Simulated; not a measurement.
C: holes 2.0×10^22 cm⁻³

Base system: C in the diamond structure (space group Fd-3m, No. 227; a = 3.560 Å).

One thing is altered: 0.226 holes added to each cell, a density of 2.0×10^22 cm⁻³, with a uniform compensating background at fixed cell and a 300 K Fermi–Dirac width.

Level of theory: Kohn–Sham DFT with the r2SCAN functional, run with PAW and 500 eV plane waves, no SOC. Settings: 36×36×36 k-points, 0.0259 eV Fermi–Dirac smearing.

- Gap between the host's bands: 4.54 eV (base 4.36 eV)
- Gap character: indirect, Γ → Γ–X (71 % along) (base indirect, Γ → a point along ⟨100⟩, 1.27 Å⁻¹ from Γ)
- Fermi level relative to the doped band's edge (positive inside the band; to 0.05 eV): +1.75 eV

Cost of the whole job for the changed cell (relaxation, final SCF and bands): very roughly 27 core-seconds.

Charged cell with a jellium background: band edges are those of the host's band count, and energies are not comparable with the neutral cell. Relaxations keep the symmetry of their start, so a distortion to a lower symmetry or another phase is not found.
